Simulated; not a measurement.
What x(Pb) = 0.75, 6 atoms, P3m1 does to MoTe2

The reference is MoTe2 in the 2H-MoS2 type structure (space group P6_3/mmc, No. 194; a = 3.497 Å, c = 13.696 Å; layered, stacked along the Cartesian z axis).

The other end (x = 1) is MoPb$_{2}$ (space group P6_3/mmc, No. 194; a hypothetical phase, not in the database extracts checked; layered, stacked along the Cartesian z axis): 24.08 Å³/atom, gap zero; this end may not be an ambient phase.

Perturbation: a fraction x = 0.75 of the Te sites is given to Pb, ordered in a cell of 6 atoms (starting symmetry P3m1) and fully relaxed.

Level of theory: Kohn–Sham DFT with the PBE-D3(BJ) functional, run with PAW and 420 eV plane waves, scalar-relativistic without spin-orbit coupling. Settings: 16×16×3 k-points, 0.05 eV Fermi–Dirac smearing, for the changed cell.

```tsv
quantity	base	changed	shift
density	8.04 g/cm³	10.84 g/cm³	+2.80 g/cm³
shortest interatomic distance	2.716 Å	2.669 Å	-0.0476 Å
band gap	0.60 eV	zero	–
mixing energy (to 0.01 eV only: unlike meshes or grids) (against an end that may be hypothetical)	–	+0.03 eV/atom	–
deviation of the volume from the linear (Vegard-type) interpolation	–	-0.3 %	–
```

These are small ordered cells, not random alloys; other orderings at the same x differ. With Te present, leaving out spin-orbit coupling can change the band edges. Stability against distortions was not tested. All final runs are without spin polarisation. MoPb2 changed shape or symmetry markedly on relaxing and may have left the parent's structure type. Mo2Pb3Te and MoPb2 have a high density of states at the Fermi level and may be magnetic at this level. On relaxing, the x(Pb) = 0.75 cell kept its P3m1 symmetry but changed shape strongly: a shrank from 3.49 to 3.24 Å and c grew from 13.68 to 15.83 Å. The program warned that a D3 coordination switch lies within reach, so dispersion energies are less smooth here.
